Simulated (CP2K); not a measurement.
A self-consistent single point of a sheet of CdI2 (3 atoms in the cell) with CP2K.

Method: CP2K with PBE, GPW, DZVP-MOLOPT-SR-GTH basis, GTH-PBE potentials (GTH_POTENTIALS).

```yaml
crystal:
  lattice:
    - [4.24000, 0.00000, 0.00000]
    - [-2.12000, 3.67195, 0.00000]
    - [0.00000, 0.00000, 17.44736]
  atoms:
    - { symbol: Cd, position: [0.00030, 0.98927, 0.50256] }
    - { symbol: I, position: [0.33322, 0.66715, 0.59224] }
    - { symbol: I, position: [0.66648, 0.34358, 0.40520] }
```

Reference input (self-consistent single point, DFT PBE, GPW, DZVP-MOLOPT-SR-GTH basis, GTH-PBE potentials (GTH_POTENTIALS)): CUTOFF = 500 Ry; REL_CUTOFF = 50 Ry; SMEAR/METHOD = FERMI_DIRAC; ELECTRONIC_TEMPERATURE = 1160.45 K; KPOINTS/SCHEME = MONKHORST-PACK 6 6 1; GAMMA_CENTERED = T; XC_FUNCTIONAL = PBE; Cd/BASIS_SET = DZVP-MOLOPT-SR-GTH-q12; Cd/POTENTIAL = GTH-PBE-q12; I/BASIS_SET = DZVP-MOLOPT-SR-GTH-q7; I/POTENTIAL = GTH-PBE-q7; METHOD = GPW. This run's input differs from it in these lines:

```diff
@@ -40,4 +40,3 @@
     &KPOINTS
-      SCHEME MONKHORST-PACK 6 6 1
-      GAMMA_CENTERED T
+      SCHEME MONKHORST-PACK 7 7 1
     &END KPOINTS
```

Output, abridged:

```
 SCF WAVEFUNCTION OPTIMIZATION

  Step     Update method      Time    Convergence         Total energy    Change
     1 NoMix/Diag. 0.30E+00      -     1.65649959       -69.1925328311 -6.92E+01
     2 Broy./Diag. 0.30E+00      -     0.03370951       -69.1101451090  8.24E-02
     3 Broy./Diag. 0.30E+00      -     0.10001614       -69.1073376305  2.81E-03
     4 Broy./Diag. 0.30E+00      -     0.00489740       -69.1103773987 -3.04E-03
     5 Broy./Diag. 0.30E+00      -     0.00424815       -69.1125147750 -2.14E-03
     6 Broy./Diag. 0.30E+00      -     0.00278815       -69.0919632375  2.06E-02
   [... 20 lines left out ...]
    27 Broy./Diag. 0.30E+00      -     0.00000031       -69.0644972928  4.54E-07
    28 Broy./Diag. 0.30E+00      -     0.00000026       -69.0644971819  1.11E-07
    29 Broy./Diag. 0.30E+00      -     0.00000014       -69.0644977407 -5.59E-07
    30 Broy./Diag. 0.30E+00      -     0.00000006       -69.0644977627 -2.20E-08
  *** SCF run converged in    30 steps ***

  Overlap energy of the core charge distribution:               0.00000000018471
  Self energy of the core charge distribution:               -123.22413404304405
  Core Hamiltonian energy:                                     34.13754787199754
  Hartree energy:                                              31.21981332478581
  Exchange-correlation energy:                                -11.19772488091889
  Electronic entropic energy:                                  -0.00000003568355
  Fermi energy:                                                -0.05585673600100

  Total energy:                                               -69.06449776267841
  Total energy (extrapolated to T->0):                        -69.06449774483664

   [... lines left out ...]

 STRESS| Analytical stress tensor [bar]
 STRESS|                        x                   y                   z
 STRESS|      x        1.54340737816E+04  -2.02764014719E+02   8.13449253503E+00
 STRESS|      y       -2.02764014719E+02   1.50729751885E+04   4.78410399489E+02
 STRESS|      z        8.13449253503E+00   4.78410399489E+02   1.60555857077E+04
 STRESS| 1/3 Trace                                             1.55208782259E+04
```

The run converged in 30 iterations. Against the reference run the free energy hardly moves (within 1 meV/atom), the largest force moves little (1.078 to 1.079 eV/Å) and the gap on the mesh goes from 2.689 to 2.770 eV.

The starting cell was generated: these elements placed on a structure prototype, without a prior relaxation; it need not be a known phase or ordering of this composition. Its atoms were displaced at random. Spin-orbit coupling is off. Values carry the incompleteness of an atom-centred basis. Forces in this geometry exceed 1 eV/Å. Another mesh or the band path of this cell gives a smaller gap, so this value is not converged in the mesh.

Cost on one core of a shared machine: roughly 60 s.
